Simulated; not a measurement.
Consider a (110) superlattice of 4 layers of GaAs and 4 of ZnSe (both in the zinc blende type), in-plane lattice that of GaAs; the cell holds Ga4As4Zn4Se4; the substrate's cell, relaxed on its own mesh, departs from cubic by 0.1 %. Offsets are the edge of ZnSe less that of GaAs.

Values marked by level come from PBE (plane waves to 420 eV, PAW); HSE06 (plane waves to 420 eV, PAW). Geometries and values that name no level are of the first. No spin–orbit coupling; PBE gaps are too small against experiment. Its k-point mesh 8×6×2, Fermi–Dirac width 0.01 eV. HSE06 ran on meshes of its own (5×4×5); its edges and gaps are taken over the mesh and over extra points off it, mostly where PBE has its edges.

**Question.** Predict its period, gap and band alignment.

**Answer.** 
| Property | Value |
|---|---|
| period | 16.25 Å |
| in-plane lattice vector | 4.064 Å |
| PBE gap of the superlattice over the mesh and listed points off it | 0.40 eV |
| valence offset, ZnSe less GaAs (PBE) | -0.76 eV |
| conduction offset, ZnSe less GaAs (PBE) | +0.22 eV |
| alignment (PBE) | type I (straddling) |
| valence offset, ZnSe less GaAs (HSE06 edges on the PBE line-up) | -1.00 eV |
| conduction offset, ZnSe less GaAs (HSE06 edges on the PBE line-up) | +0.24 eV |
| alignment (HSE06 edges on the PBE line-up) | type I (straddling) |
